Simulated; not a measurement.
A 95-atom cell of Eu on the Al site + N vacancy in wurtzite AlN, charge +2, off equilibrium (a step of a relaxation). All values below come from PBE, PAW (plane waves to 420 eV). 2×2×2 shifted k-points, spin-polarised from a moment of 7 μB. The relaxation began from the geometry relaxed at the charge before, with small random moves.

```
95
Lattice="9.391 0.000 0.000 0.000 10.844 0.000 0.000 0.000 10.036" Properties=species:S:1:pos:R:3 pbc="T T T"
Eu     0.032     1.900     4.950
Al    -0.016     3.684     2.262
Al     1.612     0.837     2.442
Al     1.602     4.638     5.066
N      0.000     1.796     1.935
N      1.748     0.770     4.290
N      1.616     4.574     1.876
Al     0.001     1.798    10.006
Al     0.015     3.638     7.614
Al     1.597     0.886     7.567
Al     1.586     4.541    10.015
N      0.008     1.825     7.154
N      0.005     3.640     9.514
N      1.591     0.885     9.477
N      1.587     4.546     6.984
Al     0.003     7.264     5.005
Al    -0.002     9.026     2.489
Al     1.576     6.352     2.481
Al     1.607     9.884     4.987
N     -0.002     7.225     1.895
N      0.002     9.051     4.399
N      1.561     6.401     4.403
N      1.569     9.892     1.872
Al    -0.002     7.239    10.018
Al     0.000     9.041     7.507
Al     1.573     6.353     7.530
Al     1.573     9.913    10.015
N      0.001     7.236     6.917
N      0.001     9.037     9.411
N      1.572     6.345     9.434
N      1.571     9.942     6.917
Al     3.174     1.788     4.991
Al     3.117     3.605     2.502
Al     4.698     0.906     2.494
Al     4.697     4.507     5.011
N      3.150     1.821     1.878
N      3.098     3.577     4.422
N      4.696     0.893     4.402
N      4.700     4.518     1.915
Al     3.146     1.806    10.023
Al     3.136     3.612     7.521
Al     4.702     0.900     7.510
Al     4.698     4.510    10.038
N      3.100     1.804     6.918
N      3.138     3.614     9.428
N      4.698     0.903     9.413
N      4.694     4.506     6.912
Al     3.159     7.220     5.014
Al     3.144     9.028     2.493
Al     4.694     6.320     2.494
Al     4.699     9.928     5.000
N      3.146     7.231     1.897
N      3.153     8.995     4.406
N      4.695     6.296     4.408
N      4.696     9.949     1.899
Al     3.141     7.229    10.022
Al     3.140     9.034     7.508
Al     4.695     6.316     7.523
Al     4.694     9.943    10.019
N      3.139     7.225     6.924
N      3.140     9.030     9.421
N      4.697     6.311     9.429
N      4.696     9.945     6.912
Al     6.243     1.773     5.019
Al     6.277     3.615     2.507
Al     7.755     0.844     2.462
Al     7.794     4.624     5.047
N      6.244     1.819     1.879
N      6.302     3.600     4.399
N      7.657     0.791     4.308
N      7.787     4.542     1.866
Al     6.248     1.810    10.024
Al     6.257     3.615     7.522
Al     7.805     0.875     7.556
Al     7.801     4.538    10.007
N      6.252     1.797     6.922
N      6.257     3.615     9.424
N      7.806     0.886     9.482
N      7.813     4.547     6.981
Al     6.232     7.223     5.014
Al     6.251     9.029     2.493
Al     7.815     6.360     2.482
Al     7.796     9.904     4.979
N      6.244     7.228     1.893
N      6.236     8.994     4.404
N      7.827     6.374     4.395
N      7.822     9.896     1.884
Al     6.254     7.231    10.020
Al     6.253     9.036     7.513
Al     7.823     6.350     7.523
Al     7.820     9.920    10.015
N      6.253     7.224     6.922
N      6.252     9.030     9.418
N      7.824     6.345     9.435
N      7.821     9.940     6.919
```

Task: Which atoms (counted from 1) feel the largest forces, and how much energy is released by the end of this relaxation?

Result: 
```json
[
 {"atom": "N79", "Fx": "0.90", "Fy": "-0.69", "Fz": "-1.09", "size (eV/Å)": "1.58"},
 {"atom": "Al4", "Fx": "1.44", "Fy": "0.48", "Fz": "0.18", "size (eV/Å)": "1.53"},
 {"atom": "Al67", "Fx": "-1.38", "Fy": "0.47", "Fz": "0.43", "size (eV/Å)": "1.52"},
 {"atom": "N15", "Fx": "-0.90", "Fy": "-0.48", "Fz": "-1.07", "size (eV/Å)": "1.48"},
 {"atom": "Al2", "Fx": "0.50", "Fy": "-0.42", "Fz": "-1.30", "size (eV/Å)": "1.45"},
 {"atom": "N7", "Fx": "-0.88", "Fy": "-0.70", "Fz": "0.87", "size (eV/Å)": "1.42"}
]
```
Relaxation lowers the energy by 1.22 eV.
